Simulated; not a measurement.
**Unnamed-code run on LuN (Fm-3m, 2 atoms in the cell): self-consistent single point**

Method of the run: LDA (PW92), PAW files made with PBE (plane waves; the unnamed code).

Input as run:

Unnamed-code input:
```yaml
# LuN
crystal:
  lattice:
    - [0.00000000, 2.39079100, 2.39079100]
    - [2.39079100, 0.00000000, 2.39079100]
    - [2.39079100, 2.39079100, 0.00000000]
  atoms:
    - { symbol: Lu, position_ang: [0.00000000, 0.00000000, 0.00000000] }
    - { symbol: N, position_ang: [2.39079100, 2.39079100, 2.39079100] }
kpoints:
  mp_grid:
    grid: [8, 8, 8]
hamiltonian:
  xc: lda
  pseudopotentials:
    paw: { folder: ./paw }
    kind: paw
scf:
  occupations:
    method: fermi_dirac
    width: 0.05 eV
output:
  forces: true
  eigenvalues: true
  stress: true
```

Output (repeated stretches shortened):

```
WARN basis.ecutwfc = 420 eV, the default
WARN dft: RAYON_NUM_THREADS=1 ignored (pool sized by the plan → 1); use --threads N
Pseudopotentials: kind: paw
Pseudopotential: Lu, paw, valence charge 25
Pseudopotential: N, paw, valence charge 5
Crystal: 2 atoms, lattice volume = 27.331 Å³
Basis set: ecut = 420 eV, 531 PW (Γ)
Bands: 19, of which v1, the nominal top of the filled ones, is band 15 counted from 1 (14 counted from 0)
Symmetry: 48 space group operations
Space group: Fm-3m (ITA 225), of the structure as read, at distance tolerance 3.0e-5 Å
k-points: 29 of 512
PAW frozen core: Lu, regenerated for the run's functional, and the local potential with it
PAW frozen core: N, regenerated for the run's functional, and the local potential with it
Initial density: superposition of atomic densities (chi_scale 0.1, normalization cell, long waves kept (reshape's long-wave potential 0.00 eV rms))
Initial wavefunctions: pseudopotential atomic-orbital guess
Eigensolver: davidson
Functional: x = slater, c = lda
SCF iter   1: F=—  HF=-14871.401962 eV  |F-HF|=—  |Δ(HF+E_count)|=         —  Δρ=4.83e-2  dr2=4.92e-1  ethr=3.10e-3  ⟨swp⟩=5.4  Hψ=3131  notcnv=0
all-band conjugate gradients solve this SCF's bands
preconditioner: auto → none
SCF iter   2: F=—  HF=-14871.296231 eV  |F-HF|=—  |Δ(HF+E_count)|=   1.06e-1  Δρ=2.16e-2  dr2=7.35e-2  ethr=1.64e-3  ⟨swp⟩=3.2  Hψ=1430  notcnv=0
SCF iter   3: F=—  HF=-14871.294879 eV  |F-HF|=—  |Δ(HF+E_count)|=   1.35e-3  Δρ=7.89e-3  dr2=1.19e-2  ethr=2.45e-4  ⟨swp⟩=3.9  Hψ=1428  notcnv=0
SCF iter   4: F=—  HF=-14871.279465 eV  |F-HF|=—  |Δ(HF+E_count)|=   1.54e-2  Δρ=2.15e-3  dr2=5.61e-4  ethr=3.97e-5  ⟨swp⟩=3.1  Hψ=1747  notcnv=0
SCF iter   5: F=—  HF=-14871.279417 eV  |F-HF|=—  |Δ(HF+E_count)|=   4.81e-5  Δρ=5.35e-4  dr2=7.61e-5  ethr=1.87e-6  ⟨swp⟩=2.4  Hψ=1007  notcnv=0
SCF iter   6: F=—  HF=-14871.279399 eV  |F-HF|=—  |Δ(HF+E_count)|=   1.79e-5  Δρ=9.71e-5  dr2=1.46e-6  ethr=2.54e-7  ⟨swp⟩=2.3  Hψ=1019  notcnv=0
SCF iter   7: F=—  HF=-14871.279399 eV  |F-HF|=—  |Δ(HF+E_count)|=   8.62e-8  Δρ=2.51e-5  dr2=1.12e-7  ethr=4.88e-9  ⟨swp⟩=2.9  Hψ=1174  notcnv=0
SCF iter   8: F=-14871.279399 eV  HF=-14871.279399 eV  |F-HF|=4.82e-10  |Δ(HF+E_count)|=   4.24e-8  Δρ=1.48e-6  dr2=2.86e-10  ethr=3.33e-10  ⟨swp⟩=8.2  Hψ=3336  notcnv=0
SCF 1 converged in 8 iterations: F = -14871.279399 eV  dr2 = 2.86e-10
SCF converged after 8 iterations
Free energy (F): -14871.279399 eV
Harris-Foulkes:  -14871.279399 eV  (|F-HF|=4.82e-10)
Internal energy: -14871.278793 eV  (E = F + TS)
E sigma→0 (E₀):  -14871.279096 eV
Entropy (-TS):   -0.000606 eV (-0.303 meV/atom)
Fermi energy:    16.007181 eV
--- Per-component energies (eV) ---
  E_band       = 133.193035
  E_kinetic    = 548.591023
  E_local      = -6306.142068  (includes V_loc(G=0)·N_el)
  E_nonlocal   = 725.057157
  E_hartree    = 2622.225410
  E_xc         = -266.805384
  E_vxc        = -329.705379  (∫ρ·V_xc dr)
  E_paw        = -7299.041439  (= ΣΔE_a)
  E_vpaw       = 250.940229  (= ΣTr[D̂ρ^β])
  E_aug_tail   = 0.000788  (compensation charges beyond the density's cutoff)
  E_ewald      = -4897.562594
  E_core_change = 2.398314  (= ΣΔE_core)
  E_smearing   = -0.000606  (= −TS)
  E_closure    = -0.000000  (closes the sum)
  Σ components = -14871.279399   (vs F -14871.279399, Δ=0.00e0)
--- Forces (eV/Å), atoms counted from 1 ---
  atom   1  Lu    -0.00000000     0.00000000     0.00000000
  atom   2  N      0.00000000     0.00000000     0.00000000
  max |Σ_I F_I| component: 5.82e-30 eV/Å
--- Stress (GPa, compression-positive) ---
      -13.462440       0.000000      -0.000000
        0.000000     -13.462440      -0.000000
       -0.000000      -0.000000     -13.462440
  P = ⅓ Tr σ = -13.4624 GPa (-134.624 kbar)
  The stress holds the Pulay correction. Without it, at fixed plane waves, as pw.x and ABINIT print it: P = -13.7529 GPa
--- Band table (eV; the first three rows and the last of 29) ---
  k-point 0: bands = ["-38.5538", "-8.9970", "-8.9970", "-8.9970", "2.3075", "12.3934", "12.3934", "12.3934", "12.5591", "12.7331", "12.7331", "12.7331", "16.0913", "16.0913", "16.0913", "19.1341", "19.1341", "19.1341", "19.3352"]
  k-point 1: bands = ["-38.5473", "-9.1264", "-9.0076", "-9.0076", "2.5874", "12.3317", "12.4107", "12.4107", "12.5686", "12.7158", "12.7158", "12.7337", "15.0134", "15.5198", "15.5198", "19.2334", "19.5664", "19.5664", "20.4043"]
  k-point 2: bands = ["-38.5317", "-9.4219", "-9.0331", "-9.0331", "3.2827", "12.0455", "12.4702", "12.4702", "12.5930", "12.6788", "12.6788", "12.7352", "13.4975", "14.5151", "14.5151", "19.6733", "20.6531", "20.6531", "22.1273"]
  k-point 28: bands = ["-38.4949", "-9.4567", "-9.4567", "-9.2887", "3.6819", "12.3122", "12.5878", "12.5878", "12.6717", "12.6717", "12.6874", "12.7262", "13.6074", "13.8200", "13.8200", "20.1583", "20.1583", "24.0200", "24.6145"]
```

The run converged in 8 iterations.

The starting cell comes from a database of computed structures (which also holds hypothetical and non-ambient phases and stackings), without a prior relaxation at this level. Its lattice was rescaled by a random factor within 2.5 % of one. Spin-orbit coupling is off. With a pressure of about -13 GPa the cell is away from its equilibrium volume at this level. The unnamed code's pressure includes its estimate of the finite-basis (Pulay) stress. The run gives no clean gap (levels at the Fermi energy touch, overlap or are partly filled at this smearing), which alone does not show that the compound is a metal.
